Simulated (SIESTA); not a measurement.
Short convergence ladders for BAs (R3m, 2 atoms in the cell)

```yaml
crystal:
  lattice:
    - [0.00000, 2.38283, 2.38283]
    - [2.38283, 0.00000, 2.38283]
    - [2.38283, 2.38283, 0.00000]
  atoms:
    - { symbol: B, position: [0.00606, 0.00606, 0.00606] }
    - { symbol: As, position: [0.25000, 0.25000, 0.25000] }
```

Base method: GGA PBE, numerical atomic orbitals TZP, PseudoDojo PBE standard norm-conserving potentials (rewritten from UPF to PSML) in SIESTA.

Base settings: XC.functional = GGA; XC.authors = PBE; potentials = PseudoDojo PBE standard; PAO.BasisSize = TZP; PAO.EnergyShift = 0.005 Ry; MeshCutoff = 400 Ry; kgrid.MonkhorstPack = 3 3 3; OccupationFunction = FD; ElectronicTemperature = 0.02 eV; MaxSCFIterations = 150.

**The setting MeshCutoff**

Moved along: MeshCutoff, the cutoff of the real-space grid, with the potentials unchanged.

The second cell is the first with its lattice scaled by 0.98.

The k-point mesh stays at the base's, so the ladder's end is converged at best in this setting alone.

Only quantities that move along the ladder and can be compared are tabulated; the gap is left out on so coarse a mesh.

```csv
MeshCutoff,free energy less the last step's (meV/atom),energy of the compressed cell less the first (meV/atom),pressure (GPa)
180 Ry (210 Ry used),-52.97,83.30,11.67
280 Ry (329 Ry used),-14.55,79.99,10.94
340 Ry (374 Ry used),-9.71,75.15,10.83
800 Ry (841 Ry used),0.00,78.57,10.63
```

Coarsest MeshCutoff that holds the energy of the compressed cell less the first within 2 meV/atom: not settled: the last two steps still differ by 3.4 meV/atom, over half the tolerance, so the ladder does not show it. The dip at 340 Ry comes from unequal grids: there the first cell moves to a finer real-space grid, while the compressed cell keeps the number of grid points it had at 280 Ry.

Coarsest MeshCutoff that holds the free energy within 5 meV/atom: not settled: the last two steps still differ by 9.7 meV/atom, over half the tolerance, so the ladder does not show it.

State of the pressure at the end of the ladder: still drifting one way, by 0.31 GPa over the last two steps, so the last step is no safe reference.

**The setting basis size**

Moved along: PAO.BasisSize.

The second cell is the first with its lattice scaled by 0.98.

The mesh stays at the base's, so the ladder's end is converged at best in this setting alone.

The sets are ordered by size and need not be nested.

Only quantities that move along the ladder and can be compared are tabulated; the gap is left out on so coarse a mesh.

| basis (functions) | energy of the compressed cell less the first (meV/atom) | pressure (GPa) | largest difference of a force vector from the last step's (eV/Å) |
|---|---|---|---|
| SZ (13) | 107.45 | 16.07 | 0.282 |
| DZ (21) | 82.47 | 11.49 | 0.038 |
| SZP (23) | 86.00 | 12.18 | 0.116 |
| DZP (31) | 78.86 | 10.82 | 0.001 |
| TZP (39) | 79.01 | 10.77 | 0.000 |

Coarsest basis (functions) that holds the energy of the compressed cell less the first within 1 meV/atom of the last step, with all finer ones: DZP (31); the step before is off by 7.0 meV/atom.

Coarsest basis (functions) that holds the pressure within 1 GPa of the last step, with all finer ones: DZP (31); the step before is off by 1.4 GPa.

Coarsest basis (functions) that holds the forces within 0.005 eV/Å of the last step, with all finer ones: DZP (31); the step before is off by 0.12 eV/Å.

On the base run: the starting cell has typed, rounded lattice constants, without a prior relaxation at this level. Its lattice was rescaled by up to half a per cent. One atom was moved a little off its site on purpose. Values carry the incompleteness of an atom-centred basis. In the base run, with a pressure of about 11 GPa the cell is away from its equilibrium volume at this level. In the base run, forces exceed 1 eV/Å.

Left out of this page: 1 run of the series failed or unconverged; 1 run of the series outside the window shown, repeating another row's setting, or not comparable.
